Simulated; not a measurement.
A computed series for Cs2AgBiBr6: response to strain

Base system: Cs$_{2}$AgBiBr$_{6}$ (space group Fm-3m, No. 225; a = 11.4769 Å). Axes: x, y, z lie along the cube axes.

Strains are applied to the cell and any free atomic positions relax; under biaxial strain the out-of-plane vector relaxes too.

Method: PBE, no SOC, earlier PAW set.

Candidates:
(a) uniaxial strain ε_yy = −0.57 %
(b) strain tensor (xx, yy, zz, yz, xz, xy) = (+1.71, +0.72, −1.30, −0.90, −0.90, +0.93) %
(c) biaxial strain −0.96 %, plane normal [110], relaxed out of plane

For the base:

The band gap is 1.33 eV.

Problem. Order them by band gap, lowest first.

Solution. (b) strain tensor (xx, yy, zz, yz, xz, xy) = (+1.71, +0.72, −1.30, −0.90, −0.90, +0.93) % (1.24 eV), (c) biaxial strain −0.96 %, plane normal [110], relaxed out of plane (1.26 eV), (a) uniaxial strain ε_yy = −0.57 % (1.29 eV)

With Bi present, leaving out spin-orbit coupling can change the band edges. Whether these cells are dynamically stable was not tested.
